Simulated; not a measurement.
Consider the following.

```
CELL_PARAMETERS angstrom
      3.83534     0.00000     0.00000
      0.00000     3.83534     0.00000
      0.00000     0.00000     4.75452
ATOMIC_POSITIONS crystal
  Sn 0.00000 0.50000 0.24386
  Sn 0.50000 0.00000 0.75614
  O  0.50000 0.50000 0.00000
  O  0.00000 0.00000 0.00000
```

All values below come from PBE+D3BJ, rigid bands (plane waves, PAW, scalar-relativistic). Condition of this run: functional PBE, cell relaxed with it. How the cell was made: cell and atoms relaxed with PBE+d3bj.

**Question.** Is this a good metal at this level?

**Answer.** No gap shows at this level, but r2SCAN opens one on the same cell, so the missing gap may be the functional's error (that test had no spin-orbit coupling). N(E_F) = 0.111 states/eV a cell at 300 K and the Drude plasma energy along the best axis is 0.46 eV, against 9 to 13 eV for Cu, Ag and Al at such levels.

Spin-orbit coupling is left out; it can open or close a small gap.
